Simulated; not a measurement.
## Converging the k-point mesh at a smearing width of 0.02 eV: Y (P-3m1, 2 atoms in the cell)

```
CELL_PARAMETERS angstrom
      1.81953    -3.15151     0.00000
      1.81953     3.15151     0.00000
      0.00000     0.00000     5.71281
ATOMIC_POSITIONS crystal
  Y  0.33333 0.66667 0.25875
  Y  0.66667 0.33333 0.75000
```

Method of the run: PBE, PAW files (plane waves).

Base settings: basis.ecutwfc = 420 eV; kpoints.mp_grid.grid = 10 10 6; hamiltonian.xc = pbe; hamiltonian.pseudopotentials = {kind: paw} (the program's default PAW files); scf.occupations.method = gaussian; scf.occupations.width = 0.1 eV.

In this ladder: scf.occupations.width = 0.02 eV.

Only quantities that move along the ladder and can be compared are tabulated.

The count of work is k-points × plane waves × bands × iterations; it is no time. 

The starting cell has typed, rounded lattice constants, without a prior relaxation at this level. Its lattice was rescaled by up to half a per cent. One atom was moved a little off its site on purpose. The program's pressure includes its estimate of the finite-basis (Pulay) stress.

Steps (kpoints.mp_grid.grid): 4 4 2; 5 5 3; 7 7 4; 8 8 5; 9 9 5; 11 11 7; 14 14 8; 17 17 9; 20 20 11; 25 25 14.

Problem. What is the coarsest kpoints.mp_grid.grid that holds the forces within 0.02 eV/Å of the last step, with all finer ones?

Solution. 9 9 5, at 0.070 of the last step's count of work; the step before is off by 0.032 eV/Å.

Problem. What is the coarsest kpoints.mp_grid.grid that holds the pressure within 0.5 GPa of the last step, with all finer ones?

Solution. 5 5 3, at 0.019 of the last step's count of work; the step before is off by 0.86 GPa.

Problem. What is the coarsest kpoints.mp_grid.grid that holds the free energy within 1 meV/atom of the last step, with all finer ones?

Solution. 17 17 9, at 0.31 of the last step's count of work; the step before is off by 1.4 meV/atom.

| kpoints.mp_grid.grid | free energy less the last step's (meV/atom) | pressure (GPa) | largest difference of a force vector from the last step's (eV/Å) | count of work / last |
|---|---|---|---|---|
| 4 4 2 | 28.46 | 1.01 | 0.079 | 0.014 |
| 5 5 3 | 24.72 | 0.18 | 0.014 | 0.019 |
| 7 7 4 | -5.06 | 0.30 | 0.007 | 0.039 |
| 8 8 5 | 7.05 | 0.21 | 0.032 | 0.056 |
| 9 9 5 | 0.46 | 0.13 | 0.005 | 0.070 |
| 11 11 7 | 1.78 | 0.23 | 0.009 | 0.11 |
| 14 14 8 | -1.42 | 0.15 | 0.001 | 0.20 |
| 17 17 9 | 0.50 | 0.19 | 0.002 | 0.31 |
| 20 20 11 | -0.23 | 0.16 | 0.001 | 0.52 |
| 25 25 14 | 0.00 | 0.15 | 0.000 | 1.0 |

Keys are those of the program.
